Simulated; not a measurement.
One structure in several materials: (110) film, 9 layers, bare. Model cells with vacuum, each cut from its own PBE crystal and relaxed in the symmetry of the start; in-plane lattice held, smallest surface cell. Spin was allowed only where a name says so.

Candidates: CaO (rock salt); LiF (rock salt); LiCl (rock salt); LiH (rock salt). Scalar-relativistic, no spin-orbit coupling.

Task: Order them by gap (lowest first) at the level PBE.

Result: CaO (rock salt) (2.2 eV), LiH (rock salt) (2.9 eV), LiCl (rock salt) (5.2 eV), LiF (rock salt) (6.1 eV)
